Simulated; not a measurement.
The reference is Rh in the fcc (Cu type) structure (space group Fm-3m, No. 225; relaxed with 0.1 eV smearing).

```
CELL_PARAMETERS angstrom
      0.00000     1.91600     1.91600
      1.91600     0.00000     1.91600
      1.91600     1.91600     0.00000
ATOMIC_POSITIONS crystal
  Rh 0.00000 0.00000 0.00000
```

Cartesian axes are those of the cell as printed.

Method: PBE/PAW, no spin-orbit coupling.

Base values:

The pressure is 0.0 GPa.

Modification: compressive biaxial strain of 0.42 % in the plane normal to [111], as in epitaxy on a mismatched substrate; the out-of-plane cell vector and the atoms relax.

How does this affect the out-of-plane strain?

The out-of-plane strain comes out as +0.23 %.

How does this affect the pressure?

The pressure (mean of the normal stresses, compression positive) goes from zero to 1.6 GPa.

Predict the new energy relative to the base.

The energy goes up by 0.9 meV/atom.

No phonon test of stability was made. The final runs are not spin-polarised.
